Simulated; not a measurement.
Base system: Bi$_{2}$Te$_{3}$ in the Bi2Te3 type structure (space group R-3m, No. 166).

```cif
data_Bi2Te3
_chemical_formula_sum 'Bi2 Te3'
_space_group_name_H-M_alt 'P 1'
_space_group_IT_number 1
_cell_length_a 10.76470
_cell_length_b 10.76470
_cell_length_c 10.76470
_cell_angle_alpha 23.556
_cell_angle_beta 23.556
_cell_angle_gamma 23.556
loop_
_space_group_symop_operation_xyz
  'x, y, z'
loop_
_atom_site_label
_atom_site_type_symbol
_atom_site_fract_x
_atom_site_fract_y
_atom_site_fract_z
_atom_site_occupancy
Bi1 Bi 0.39834 0.39834 0.39834 1
Bi2 Bi 0.60166 0.60166 0.60166 1
Te1 Te 0.00000 0.00000 0.00000 1
Te2 Te 0.21376 0.21376 0.21376 1
Te3 Te 0.78624 0.78624 0.78624 1
```

The other end (x = 1) is Bi2Se3 (space group R-3m, No. 166): 29.03 Å³/atom, gap 0.60 eV.

All numbers come from r2SCAN+rVV10 (PAW; 500 eV plane waves; no SOC).

Before the change:

- Shortest interatomic distance = 3.061 Å
- Band gap = 0.68 eV

Modification: Se replaces 66.7 % of the Te, ordered in a cell of 10 atoms (starting symmetry P2/m) and fully relaxed.

Starting cell:

```
CELL_PARAMETERS angstrom
     -2.11066     3.65577     0.00000
     -6.33197    -3.65577     0.00000
      2.11066     1.21859    10.04907
ATOMIC_POSITIONS crystal
  Bi 0.00000 0.39834 0.19502
  Bi 0.50000 0.89834 0.19502
  Bi 0.00000 0.60166 0.80498
  Bi 0.50000 0.10166 0.80498
  Se 0.00000 0.00000 0.00000
  Se 0.50000 0.50000 0.00000
  Se 0.00000 0.21376 0.64129
  Te 0.50000 0.71376 0.64129
  Se 0.00000 0.78624 0.35871
  Te 0.50000 0.28624 0.35871
```

Question: Estimate the effect on the shortest interatomic distance.

Answer: The shortest interatomic distance decreases by 0.216 Å, from 3.061 Å to 2.845 Å.

Question: What does the calculation give for the band gap after the change?

Answer: The band gap falls by 0.21 eV, from 0.68 eV to 0.47 eV.

Each cell is one ordered arrangement of few atoms, which overstates ordering effects compared with a random alloy. With Bi and Te present, leaving out spin-orbit coupling can change the band edges. No phonon test of stability was made.
